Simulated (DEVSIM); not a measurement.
Device: CdTe p-n junction from an implanted or diffused profile, at 250 K.

Layer 1 from the left is CdTe, thickness (μm) 4.60, Nd (cm⁻³) 8.3e16, τn (s) 1.4e-9, τp (s) 1.4e-9.

Added acceptor profile: 3.2e18 cm⁻³ × exp(−(x − 0 μm)²/(2·(0.023 μm)²)). Left contact: ohmic. Right contact: ohmic. Voltage is applied to the left contact. Recombination: SRH at mid-gap. Mobility is constant in doping.

This is a model device: material constants are rounded textbook-type values typed into the input, and sizes, dopings and lifetimes were drawn at random. Values at 300 K; Nc and Nv go as T^1.5, mobilities as T to minus their exponent, the gap by Varshni's rule with the affinity fixed.

CdTe: gap (eV) 1.5, affinity (eV) 4.28, permittivity 10.2, Nc (cm⁻³) 8e17, Nv (cm⁻³) 1.8e19, μn (cm²/Vs) 1000, μp (cm²/Vs) 80, T exponent of μn 1.7, T exponent of μp 1.5, Varshni α (eV/K) 0.00031, Varshni β (K) 108.

Model (solved in DEVSIM): 1D drift-diffusion, Boltzmann statistics, complete ionisation; no tunnelling, impact ionisation, image-force lowering or self-heating.

**Question.** What does the simulation give for the dark forward voltage at 100 A/cm², the potential step across the device at zero bias, the dark forward voltage at 1 A/cm²?

**Answer.** dark forward voltage at 100 A/cm² 1.283 V; potential step across the device at zero bias 1.439 V; dark forward voltage at 1 A/cm² 1.178 V.
